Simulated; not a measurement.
Run on a single layer of WSe₂ with vacuum (P-6m2, 3 atoms in the cell): dielectric-response calculation.

Computed with LDA (PW92), default PAW files made with PBE (plane waves).

```
CELL_PARAMETERS angstrom
      3.30799     0.00000     0.00000
     -1.65399     2.86480     0.00000
      0.00000     0.00000    16.60817
ATOMIC_POSITIONS crystal
  W  0.00000 0.00000 0.00000
  Se 0.33333 0.66667 0.09979
  Se 0.33333 0.66667 0.90021
```

Reference input (self-consistent single point, DFT, LDA (PW92), plane waves, default PAW files made with PBE): basis.ecutwfc = 420 eV; kpoints.mp_grid.grid = 9 9 2; hamiltonian.xc = lda; hamiltonian.pseudopotentials = {kind: paw} (the program's default PAW files); scf.occupations.method = fixed. This run's input differs from it in these lines:

Input:
```diff
@@ -10,3 +10,3 @@
 basis:
-  ecutwfc: 420.0
+  ecutwfc: 545.0
 kpoints:
@@ -18,6 +18,3 @@
   occupations: { method: fixed }
-output:
-  forces: true
-  eigenvalues: true
-  stress: true
+dielectric: {}
```

Output (repeated stretches shortened):

```
SCF iter   1: F=—  HF=-20898.035423 eV  |F-HF|=—  |Δ(HF+E_count)|=         —  Δρ=4.42e-3  dr2=3.69e-2  ethr=1.77e-3  ⟨swp⟩=5.1  Hψ=5327  notcnv=0  defer=118
all-band conjugate gradients solve this SCF's bands
preconditioner: auto → none
SCF iter   2: F=—  HF=-20898.052147 eV  |F-HF|=—  |Δ(HF+E_count)|=   1.67e-2  Δρ=5.17e-3  dr2=1.49e-1  ethr=8.03e-5  ⟨swp⟩=3.7  Hψ=2874  notcnv=0  defer=150
   [... lines left out ...]
SCF iter   6: F=—  HF=-20898.031754 eV  |F-HF|=—  |Δ(HF+E_count)|=   5.54e-6  Δρ=1.71e-5  dr2=4.56e-7  ethr=2.80e-8  ⟨swp⟩=2.1  Hψ=1782  notcnv=0  defer=104
SCF iter   7: F=—  HF=-20898.031829 eV  |F-HF|=—  |Δ(HF+E_count)|=   7.45e-5  Δρ=3.99e-6  dr2=1.53e-8  ethr=9.92e-10  ⟨swp⟩=3.0  Hψ=2776  notcnv=0  defer=97
SCF iter   8: F=—  HF=-20898.031829 eV  |F-HF|=—  |Δ(HF+E_count)|=   2.26e-9  Δρ=9.50e-7  dr2=1.42e-9  ethr=3.33e-11  ⟨swp⟩=2.1  Hψ=2468  notcnv=0  defer=97
SCF iter   9: F=-20898.031829 eV  HF=-20898.031829 eV  |F-HF|=1.09e-10  |Δ(HF+E_count)|=  4.37e-11  Δρ=1.85e-7  dr2=9.46e-11  ethr=1.00e-12  ⟨swp⟩=11.5  Hψ=7431  notcnv=0
SCF 1 converged in 9 iterations: F = -20898.031829 eV  dr2 = 9.46e-11
DFPT response loops at Γ: preconditioner auto → none (the input reference at scf.mixing.eps_inf says where Resta's filter doesn't serve); β = 0.50 …
── the response to a field inside a basis, on 10×10×2 k-points: an SCF that follows is theirs, and a resumed run solves both again ──
Crystal: 3 atoms, lattice volume = 157.391 Å³
Bands: 24, of which v1, the nominal top of the filled ones, is band 23 counted from 1 (22 counted from 0)
k-points: 30 of 200 (irreducible under 4 space group operations, time reversal used)
Initial density: handed on by an earlier stage of this run
Initial wavefunctions: pseudopotential atomic-orbital guess (no wavefunctions were taken with the density)
Eigensolver: Dense (30 Hₖ)
   [... lines left out ...]
Free energy (F): -20898.031829 eV
Fermi energy:    1.437449 eV
   [... lines left out ...]
        -0.00000    0.00000    0.07038
    site 2:
         0.62966   -0.00000   -0.00000
         0.00000    0.62966    0.00000
        -0.00000   -0.00000    0.07038
  Z* charge neutrality: 9.276e-4 e pre-enforcement
  solved inside a basis spanned on kpoints, on 10×10×2 k-points, its susceptibility summed on 22×22×4: ε∞ is read to err by 2.0e-2, Z* by 1.7e-2 e (field_mesh …
```

The first SCF converged in 9 iterations; the run's two SCFs took 13 together.

Summary of the result:
```
Quantity                                                                                                     Result
----------------------------------------------------------------------------------------  -------------------------
Free energy E − TS (on the zero of these files)                                                      -20898.0318 eV
Top of the valence band (on the code's own zero)                                                            1.44 eV
Gap on the k-point mesh                                                                                     1.53 eV
ε∞ at this k-point mesh, which may be far from converged in small-gap cells (xx, yy, zz)           6.51, 6.51, 1.50
Born charges at this mesh (mean of the diagonal, e)                                       W -0.89, Se 0.44, Se 0.44
```

The starting cell comes from a database of computed structures (which also holds hypothetical and non-ambient phases and stackings), without a prior relaxation at this level. Its lattice was rescaled by up to half a per cent. Spin-orbit coupling is off. ε∞ is that of the whole cell, vacuum included, so it depends on the cell's height and is neither the layer's own nor that of bulk WSe₂.

Cost on one core of a shared machine: roughly 4 min.
